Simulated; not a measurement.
Worked example: self-consistent single point of Ru (P6_3/mmc, 2 atoms in the cell) in the unnamed code.

Method: PBE with spin-orbit coupling, PAW files (plane waves; the unnamed code).

```xyz
2
Lattice="2.7558 0.0000 0.0000 -1.3779 2.3866 0.0000 0.0000 0.0000 4.3436" Properties=species:S:1:pos:R:3 pbc="T T T"
Ru     0.0000     1.5910     1.0859
Ru     1.3779     0.7955     3.2577
```

Reference input (self-consistent single point, DFT, PBE, plane waves, PAW files): basis.ecutwfc = 30.9 Ry; kpoints.mp_grid.grid = 18 18 10; hamiltonian.xc = pbe; hamiltonian.pseudopotentials = {kind: paw} (an earlier, softer set of the program's PAW files); scf.occupations.method = gaussian; scf.occupations.width = 0.0073 Ry. This run's input differs from it in these lines:

Unnamed-code input:
```diff
@@ -14,3 +14,6 @@
   xc: pbe
-  pseudopotentials: { paw: { folder: ./paw }, kind: paw }
+  pseudopotentials: { paw: { folder: ./paw }, kind: paw_fr }
+magnetization:
+  noncollinear: true
+  spin_orbit: true
 scf:
```

Log, with long lists cut:

```
SCF iter   1: F=—  HF=-11761.901440 eV  |F-HF|=—  |Δ(HF+E_count)|=         —  Δρ=1.21e-1  dr2=4.19e0  dr2_m=0.00e0 (ungated)  ethr=3.10e-3  |M|=0.00e0 ∫|m|=0.00e0 μB  |m|>n=0.0e0 m-floor=0.0e0 τ_xc=0.0e0  β_m=0.30  ⟨swp⟩=7.7  Hψ=21466  notcnv=0
all-band conjugate gradients solve this SCF's bands
preconditioner: auto → none
   [... lines left out ...]
SCF iter   6: F=—  HF=-11760.583248 eV  |F-HF|=—  |Δ(HF+E_count)|=   2.50e-6  Δρ=3.00e-5  dr2=2.01e-7  dr2_m=0.00e0 (ungated)  ethr=3.81e-8  |M|=0.00e0 ∫|m|=0.00e0 μB  |m|>n=0.0e0 m-floor=0.0e0 τ_xc=0.0e0  β_m=0.83  ⟨swp⟩=2.7  Hψ=7217  notcnv=0  defer=438
SCF iter   7: F=-11760.583248 eV  HF=-11760.583248 eV  |F-HF|=2.62e-9  |Δ(HF+E_count)|=   3.39e-8  Δρ=5.05e-6  dr2=3.66e-9  dr2_m=0.00e0 (ungated)  ethr=3.13e-10  |M|=0.00e0 ∫|m|=0.00e0 μB  |m|>n=0.0e0 m-floor=0.0e0 τ_xc=0.0e0  ⟨swp⟩=7.9  Hψ=16792  notcnv=0
SCF 1 converged in 7 iterations: F = -11760.583248 eV  dr2 = 3.66e-9
Magnetization: |M| = 0.0000 μB,  M = (+0.0000, +0.0000, +0.0000) μB
Absolute magnetization: 0.0000 μB (∫|m|)
  site 0: m = (+0.0000, +0.0000, +0.0000) μB, |m| = 0.0000 μB
  site 1: m = (+0.0000, +0.0000, +0.0000) μB, |m| = 0.0000 μB
Free energy (F): -11760.583248 eV
Internal energy: -11760.573242 eV  (E = F + TS)
E sigma→0 (E₀):  -11760.578245 eV
Entropy (-TS):   -0.010006 eV (-5.003 meV/atom)
Fermi energy:    21.912173 eV
--- Forces (eV/Å), atoms counted from 1 ---
  atom   1  Ru    -0.00000000     0.00000000     0.00000000
  atom   2  Ru     0.00000000     0.00000000     0.00000000
--- Stress (GPa, compression-positive) ---
      -10.481495      -0.000000       0.000000
       -0.000000     -10.481495       0.000000
        0.000000       0.000000     -10.346790
  P = ⅓ Tr σ = -10.4366 GPa (-104.366 kbar)
  The stress holds the Pulay correction. Without it, at fixed plane waves, as pw.x and ABINIT print it: P = -10.6865 GPa
```

The run converged in 7 iterations. Against the reference run the pressure goes from -10.57 to -10.44 GPa.

The starting cell comes from a database of computed structures (which also holds hypothetical and non-ambient phases and stackings), without a prior relaxation at this level. Its lattice was rescaled by a random factor within 2.5 % of one. With a pressure of about -10 GPa the cell is away from its equilibrium volume at this level. The unnamed code's pressure includes its estimate of the finite-basis (Pulay) stress.

Cost on one core of a shared machine: roughly 50 s.
